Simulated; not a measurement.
Worked example: self-consistent single point of SnO₂ (P4_2/mnm, 6 atoms in the cell) in the unnamed code

Level of theory: PBE, PAW files (plane waves; the unnamed code).

This input was run:

Unnamed-code input:
```yaml
crystal:
  lattice:
    - [4.79340900, 0.00000000, 0.00000000]
    - [0.00000000, 4.79340900, 0.00000000]
    - [0.00000000, 0.00000000, 3.22674500]
  atoms:
    - { symbol: Sn, position_ang: [2.39670450, 2.39670450, 1.61337250] }
    - { symbol: Sn, position_ang: [0.00000000, 0.00000000, 0.00000000] }
    - { symbol: O, position_ang: [0.93006515, 3.86334385, 1.61337250] }
    - { symbol: O, position_ang: [3.86334385, 0.93006515, 1.61337250] }
    - { symbol: O, position_ang: [3.32676965, 3.32676965, 0.00000000] }
    - { symbol: O, position_ang: [1.46663935, 1.46663935, 0.00000000] }
basis:
  ecutwfc: 420.0
kpoints:
  mp_grid: { grid: [4, 4, 5] }
hamiltonian:
  xc: pbe
  pseudopotentials: { paw: { folder: ./paw }, kind: paw }
scf:
  occupations: { method: fermi_dirac, width: 0.02 }
output:
  forces: true
  eigenvalues: true
  stress: true
```

Output, abridged:

```
Pseudopotentials: kind: paw
Pseudopotential: Sn, paw, valence charge 14
Pseudopotential: O, paw, valence charge 6
Crystal: 6 atoms, lattice volume = 74.140 Å³
Basis set: ecut = 420 eV, 1439 PW (Γ), exchange–correlation on 72×72×48 points (8 copies of the dense FFT grid, shifted against one another)
Bands: 32, of which v1, the nominal top of the filled ones, is band 26 counted from 1 (25 counted from 0)
Symmetry: 16 space group operations
Space group: P42/mnm (ITA 136), of the structure as read, at distance tolerance 4.2e-5 Å
k-points: 18 of 80
Initial density: superposition of atomic densities (chi_scale 0.1, normalization cell, long waves kept (reshape's long-wave potential 0.00 eV rms))
Initial wavefunctions: pseudopotential atomic-orbital guess
Eigensolver: davidson
Functional: x = pbe(κ = 0.804, μ = 0.2195149727645171), c = pbe(β = 0.06672455060314922)
SCF iter   1: F=—  HF=-14318.871130 eV  |F-HF|=—  |Δ(HF+E_count)|=         —  Δρ=7.66e-2  dr2=3.41e0  ethr=3.10e-3  ⟨swp⟩=6.1  Hψ=2673  notcnv=0
all-band conjugate gradients solve this SCF's bands
preconditioner: auto → Resta (q_TF=auto, 2.572 Å⁻¹)
SCF iter   2: F=—  HF=-14318.246317 eV  |F-HF|=—  |Δ(HF+E_count)|=   6.25e-1  Δρ=3.79e-2  dr2=8.23e-1  ethr=3.10e-3  ⟨swp⟩=3.0  Hψ=1265  notcnv=0  defer=31
SCF iter   3: F=—  HF=-14318.126872 eV  |F-HF|=—  |Δ(HF+E_count)|=   1.19e-1  Δρ=6.45e-3  dr2=2.53e-2  ethr=1.58e-3  ⟨swp⟩=2.8  Hψ=1038  notcnv=0  defer=31
SCF iter   4: F=—  HF=-14318.134600 eV  |F-HF|=—  |Δ(HF+E_count)|=   7.73e-3  Δρ=1.00e-3  dr2=5.03e-4  ethr=4.86e-5  ⟨swp⟩=2.4  Hψ=866  notcnv=0  defer=30
SCF iter   5: F=—  HF=-14318.135521 eV  |F-HF|=—  |Δ(HF+E_count)|=   9.21e-4  Δρ=1.51e-4  dr2=2.36e-5  ethr=9.67e-7  ⟨swp⟩=2.0  Hψ=911  notcnv=0  defer=30
SCF iter   6: F=—  HF=-14318.135535 eV  |F-HF|=—  |Δ(HF+E_count)|=   1.35e-5  Δρ=5.80e-5  dr2=2.03e-6  ethr=4.53e-8  ⟨swp⟩=2.0  Hψ=1037  notcnv=0  defer=30
SCF iter   7: F=—  HF=-14318.135535 eV  |F-HF|=—  |Δ(HF+E_count)|=   5.35e-8  Δρ=1.05e-5  dr2=1.05e-7  ethr=3.90e-9  ⟨swp⟩=2.0  Hψ=1014  notcnv=0  defer=30
SCF iter   8: F=-14318.135535 eV  HF=-14318.135535 eV  |F-HF|=4.12e-9  |Δ(HF+E_count)|=   6.37e-8  Δρ=1.94e-6  dr2=2.77e-9  ethr=1.92e-10  ⟨swp⟩=10.8  Hψ=2419  notcnv=0
SCF 1 converged in 8 iterations: F = -14318.135535 eV  dr2 = 2.77e-9
SCF converged after 8 iterations
Free energy (F): -14318.135535 eV
Harris-Foulkes:  -14318.135535 eV  (|F-HF|=4.12e-9)
Internal energy: -14318.135535 eV  (E = F + TS)
E sigma→0 (E₀):  -14318.135535 eV
Fermi energy:    9.462321 eV
--- Per-component energies (eV) ---
  E_band       = -139.358373
  E_kinetic    = 1015.756405
  E_local      = -3229.358464  (includes V_loc(G=0)·N_el)
  E_nonlocal   = 500.742191
  E_hartree    = 1465.354248
  E_xc         = -535.443309
  E_vxc        = -523.396172  (∫ρ·V_xc dr)
  E_paw        = -9399.881365  (= ΣΔE_a)
  E_vpaw       = -833.814628  (= ΣTr[D̂ρ^β])
  E_aug_tail   = 0.003892  (compensation charges beyond the density's cutoff)
  E_ewald      = -4135.309133
  E_smearing   = -0.000000  (= −TS)
  E_closure    = -0.000000  (closes the sum)
  Σ components = -14318.135535   (vs F -14318.135535, Δ=0.00e0)
--- Forces (eV/Å), atoms counted from 1 ---
  atom   1  Sn    -0.00000000    -0.00000000     0.00000000
  atom   2  Sn    -0.00000000     0.00000000     0.00000000
  atom   3  O     -0.02667692     0.02667692     0.00000000
  atom   4  O      0.02667692    -0.02667692     0.00000000
  atom   5  O     -0.02667692    -0.02667692     0.00000000
  atom   6  O      0.02667692     0.02667692     0.00000000
  max |Σ_I F_I| component: 3.47e-18 eV/Å
--- Stress (GPa, compression-positive) ---
        3.015870       0.000000       0.000000
        0.000000       3.015870       0.000000
        0.000000       0.000000       3.128860
  P = ⅓ Tr σ = 3.0535 GPa (30.535 kbar)
  The stress holds the Pulay correction. Without it, at fixed plane waves, as pw.x and ABINIT print it: P = 2.6976 GPa
--- Band table (eV; the first three rows and the last of 18) ---
  k-point 0: bands = ["-12.0180", "-11.3111", "-11.1034", "-11.0740", "-11.0740", "-11.0070", "-10.9699", "-10.8944", "-10.8627", "-10.8627", "-9.7047", "-7.9476", "-7.9476", "-6.3146", "1.0090", "5.0918", "5.0918", "5.2078", "6.0676", "7.0738", [...]
  k-point 1: bands = ["-11.8554", "-11.3572", "-11.3572", "-11.1578", "-11.0419", "-11.0258", "-10.9569", "-10.9006", "-10.9006", "-10.8959", "-9.4716", "-7.4582", "-7.4582", "-6.5984", "1.0240", "4.9524", "5.1090", "5.4163", "5.4163", "6.3208", [...]
  k-point 2: bands = ["-11.7207", "-11.7207", "-11.5104", "-11.2250", "-10.9513", "-10.9513", "-10.9286", "-10.9139", "-10.9054", "-10.8888", "-8.6564", "-7.4788", "-6.7351", "-6.7351", "1.4135", "2.7942", "5.0110", "5.1379", "5.1379", "5.7866", [...]
  k-point 17: bands = ["-11.7317", "-11.7317", "-11.3973", "-11.3973", "-10.9533", "-10.9533", "-10.9115", "-10.9115", "-10.8990", "-10.8990", "-7.9215", "-7.9215", "-6.8130", "-6.8130", "1.4175", "1.4175", "4.4066", "4.4066", "6.3556", "6.3556", [...]
```

The run converged in 8 iterations.

The starting cell comes from a database of computed structures (which also holds hypothetical and non-ambient phases and stackings), without a prior relaxation at this level. Its lattice was rescaled by a random factor within 2.5 % of one. With a pressure of about 3 GPa the cell is away from its equilibrium volume at this level. The unnamed code's pressure includes its estimate of the finite-basis (Pulay) stress.
